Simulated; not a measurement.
Start from GeO2 in the rutile structure (space group P4_2/mnm, No. 136).

```xyz
6
Lattice="4.4105 0.0000 0.0000 0.0000 4.4105 0.0000 0.0000 0.0000 2.8702" Properties=species:S:1:pos:R:3 pbc="T T T"
Ge     0.0000     0.0000     0.0000
Ge     2.2053     2.2053     1.4351
O      1.3496     1.3496     0.0000
O      3.5549     0.8556     1.4351
O      0.8556     3.5549     1.4351
O      3.0609     3.0609     0.0000
```

Cartesian axes are those of the cell as printed.

The values are results of r2SCAN, PAW, 500 eV (scalar-relativistic without spin-orbit coupling), not measurements.

Strains are applied to the cell and any free atomic positions relax; under biaxial strain the out-of-plane vector relaxes too.

One change was made to it. Results:

The valence-band top at Γ (three highest levels, from the VBM) changes from 0.00, -0.82, -0.82 eV to 0.00, -0.68, -0.87 eV; the band gap falls by 0.259 eV to 2.26 eV.

Problem. What was done to the base?
(A) tensor shear ε_xz = −2.05 %
(B) isotropic strain +1.27 %
(C) isotropic strain −0.13 %
(D) biaxial strain −2.06 %, plane normal [001], relaxed out of plane
(E) strain tensor (xx, yy, zz, yz, xz, xy) = (+0.87, −0.03, +0.87, −0.97, −0.07, +1.81) %

Solution. E, strain tensor (xx, yy, zz, yz, xz, xy) = (+0.87, −0.03, +0.87, −0.97, −0.07, +1.81) %. For comparison, the band gap in the other runs: biaxial strain −2.06 %, plane normal [001], relaxed out of plane gives 2.76 eV; isotropic strain −0.13 % gives 2.57 eV; tensor shear ε_xz = −2.05 % gives 2.50 eV; isotropic strain +1.27 % gives 2.01 eV.

Whether these cells are dynamically stable was not tested.
